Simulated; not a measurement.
## Ba2HfS4: one layer a cell, next layer shifted by [1/2, 0], start Cmmm

Consider Ba$_{2}$HfS$_{4}$ (space group I4/mmm, No. 139; a = 4.915 Å, c = 15.643 Å; a cell from a computed database, its experimental status unchecked).

Modification: the layers are restacked (one layer a cell, next layer shifted by [1/2, 0], start Cmmm; a/√3 is a third of the long diagonal of a hexagonal layer's cell, and shifts in brackets are in units of the in-plane vectors) and relaxed.

Calculations: Kohn–Sham DFT with the PBE-D3(BJ) functional, run with PAW and 420 eV plane waves, scalar-relativistic without spin-orbit coupling, earlier PAW set. k-mesh 7×7×7 (Γ-centred); smearing 0.05 eV (Fermi–Dirac), for the changed cell.

The energy goes up by 117 meV/atom and the band gap drops by 0.49 eV to 0.32 eV. The gap character (in this cell's own zone, which can be folded) is indirect, Y–C₀ (75 % along) → Y. The relaxed cell is still Cmmm.

Final structure:

```xyz
7
Lattice="2.5154 -7.5975 0.0000 2.5154 7.5975 0.0000 0.0000 0.0000 4.7640" Properties=species:S:1:pos:R:3 pbc="T T T"
S      2.5154    -5.0421     0.0000
Ba     2.5154     2.1979     2.3820
Hf     0.0000     0.0000     0.0000
S      0.0000     0.0000     2.3820
S      2.5154     0.0000     0.0000
Ba     2.5154    -2.1979     2.3820
S      2.5154     5.0421     0.0000
```

Spin-orbit coupling, missing from the scalar runs, can matter with Hf. Whether these cells are dynamically stable was not tested. Labels are those of the standard path for the cell's own space group.
